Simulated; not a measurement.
Input and output of a self-consistent single point for CsI (Pm-3m, 2 atoms in the cell) (unnamed code).

Method: PBE, PAW files (plane waves; the unnamed code).

```xyz
2
Lattice="4.7748 0.0000 0.0000 0.0000 4.7748 0.0000 0.0000 0.0000 4.7748" Properties=species:S:1:pos:R:3 pbc="T T T"
Cs     0.0000     0.0000     0.0000
I      2.3874     2.3874     2.3874
```

Reference input (self-consistent single point, DFT, PBE0, plane waves, PAW files made with PBE): basis.ecutwfc = 420 eV; kpoints.mp_grid.grid = 4 4 4; hamiltonian.xc = pbe0; hamiltonian.pseudopotentials = {kind: paw} (the program's default PAW files); scf.occupations.method = fixed. This run's input differs from it in these lines:

Unnamed-code input:
```diff
@@ -14,3 +14,3 @@
 hamiltonian:
-  xc: pbe0
+  xc: pbe
   pseudopotentials:
```

Output, abridged:

```
SCF iter   1: F=—  HF=-13188.116328 eV  |F-HF|=—  |Δ(HF+E_count)|=         —  Δρ=3.35e-2  dr2=3.02e0  ethr=3.10e-3  ⟨swp⟩=4.5  Hψ=782  notcnv=0  defer=15
all-band conjugate gradients solve this SCF's bands
preconditioner: auto → Resta (q_TF=auto, 2.149 Å⁻¹)
SCF iter   2: F=—  HF=-13187.066847 eV  |F-HF|=—  |Δ(HF+E_count)|=    1.05e0  Δρ=1.08e-2  dr2=2.93e-1  ethr=3.10e-3  ⟨swp⟩=3.1  Hψ=459  notcnv=0  defer=12
   [... lines left out ...]
SCF iter   4: F=—  HF=-13186.984835 eV  |F-HF|=—  |Δ(HF+E_count)|=   8.16e-3  Δρ=1.05e-3  dr2=2.10e-3  ethr=7.97e-5  ⟨swp⟩=3.0  Hψ=318  notcnv=0  defer=17
SCF iter   5: F=—  HF=-13186.985480 eV  |F-HF|=—  |Δ(HF+E_count)|=   6.45e-4  Δρ=1.88e-4  dr2=5.28e-5  ethr=8.08e-6  ⟨swp⟩=2.8  Hψ=317  notcnv=0  defer=17
SCF iter   6: F=—  HF=-13186.985616 eV  |F-HF|=—  |Δ(HF+E_count)|=   1.36e-4  Δρ=2.86e-5  dr2=1.06e-6  ethr=2.03e-7  ⟨swp⟩=2.0  Hψ=263  notcnv=0  defer=17
SCF iter   7: F=-13186.985619 eV  HF=-13186.985619 eV  |F-HF|=6.43e-8  |Δ(HF+E_count)|=   2.84e-6  Δρ=4.66e-6  dr2=5.37e-8  ethr=3.85e-10  ⟨swp⟩=10.5  Hψ=1146  notcnv=0
SCF 1 converged in 7 iterations: F = -13186.985619 eV  dr2 = 5.37e-8
Free energy (F): -13186.985619 eV
Internal energy: -13186.985619 eV  (E = F + TS)
E sigma→0 (E₀):  -13186.985619 eV
Fermi energy:    2.908202 eV
--- Forces (eV/Å), atoms counted from 1 ---
  atom   1  Cs    -0.00000000    -0.00000000     0.00000000
  atom   2  I      0.00000000     0.00000000     0.00000000
--- Stress (GPa, compression-positive) ---
       -0.562581      -0.000000       0.000000
       -0.000000      -0.562581       0.000000
        0.000000       0.000000      -0.562581
  P = ⅓ Tr σ = -0.5626 GPa (-5.626 kbar)
  The stress holds the Pulay correction. Without it, at fixed plane waves, as pw.x and ABINIT print it: P = -0.5661 GPa
```

The run converged in 7 iterations. Against the reference run the pressure goes from -0.77 to -0.56 GPa and the gap on the mesh goes from 5.148 to 3.495 eV.

The starting cell comes from a database of computed structures (which also holds hypothetical and non-ambient phases and stackings), without a prior relaxation at this level. Its lattice was rescaled by a random factor within 2.5 % of one. Spin-orbit coupling is off. The unnamed code's pressure includes its estimate of the finite-basis (Pulay) stress.
